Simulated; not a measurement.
CoSi2 (fluorite type), crystal, 96 atoms, at several temperatures near zero pressure, 6.6 to 8.2 ps sampled at each; residual pressures blur the volumes. The numbers are results of PBE (plane waves, PAW), not measurements. Each row is a separate MD run. k-points: one point, (1/4, 1/4, 1/4); no spin polarisation or spin-orbit coupling. On one frame of each DFT run, denser k-meshes moved the pressure by -0.16 to 0.02 GPa and the forces by up to 0.04 eV/Å rms. Nuclei are classical. E is the internal energy, ions' kinetic energy included; below 1000 K the electrons' smearing is held at 0.086 eV, so their heat capacity is missing there. Block errors of the runs reach ±1 K and ±0.04 GPa; they miss slow fluctuations and the cell's size. Runs that failed, or whose walks weren't shown free of jumps between electronic states, aren't listed. In preparation the cell's shape was held.

```json
[
 {"T (K)": "309", "P (GPa)": "0.00", "V (Å³/atom)": "12.97", "E − E(first row) (meV/atom)": "0", "first peak of g(Co-Si) (Å)": "2.33", "its height": "13.0"},
 {"T (K)": "790", "P (GPa)": "-0.11", "V (Å³/atom)": "13.20", "E − E(first row) (meV/atom)": "?", "first peak of g(Co-Si) (Å)": "2.33", "its height": "?"},
 {"T (K)": "1261", "P (GPa)": "0.00", "V (Å³/atom)": "13.43", "E − E(first row) (meV/atom)": "260", "first peak of g(Co-Si) (Å)": "2.32", "its height": "6.7"},
 {"T (K)": "1511", "P (GPa)": "0.39", "V (Å³/atom)": "13.53", "E − E(first row) (meV/atom)": "334", "first peak of g(Co-Si) (Å)": "2.32", "its height": "6.2"}
]
```

Problem. Fit E, 1/h² linearly in T on the other rows and predict the withheld entries (an interpolation); show the fit.

Solution. 
- Internal energy (meV/atom): a least-squares line through the 3 other rows gives E = -86.02 + 0.277 × T, so 132 at T = 790. The run gave 127, 5 below the line (2 % of the span of this column). The slope is a heat capacity of 3.2 k_B per atom (3 in the classical harmonic limit). It holds the electrons' thermal excitation too: their TS reaches 19.9 meV/atom, which so few k-points sample coarsely.
- Height h of the first peak: a least-squares line through the 3 other rows gives 1/h² = 0.0007660 + 1.68e-5 × T, so 8.4 at T = 790. The run gave 8.6, 0.2 above the line (3 % of the span of this column). The peak's width squared grows about as T for classical harmonic bonds, and its height falls as one over the width; the bins of 0.04 Å flatten the sharpest peaks a little.
